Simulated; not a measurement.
Spinel HgCr₂O₄, treated with PBEsol (plane waves, PAW).

Numerical settings: plane-wave cutoff 520 eV, 8×8×8 k mesh, Fermi–Dirac smearing 0.01 eV, spin-polarised with parallel moments, scalar-relativistic PAW data made under PBE.

Computed at the level's own relaxed cell.

Task: Estimate the equilibrium lattice constant a that the calculation returns.

Result: 
* **equilibrium lattice constant a**: 8.645 Å

Note: the magnetic order was assumed, not searched for or taken from measurement; functionals without U or exact exchange can leave correlated insulators metallic, so the missing gap need not be real.

Spin–orbit coupling is not included; it can open a gap where bands touch, and shift volumes and moduli.

Static lattice: no zero-point or thermal effects.

Cost on a shared machine: roughly 13 core-minutes.
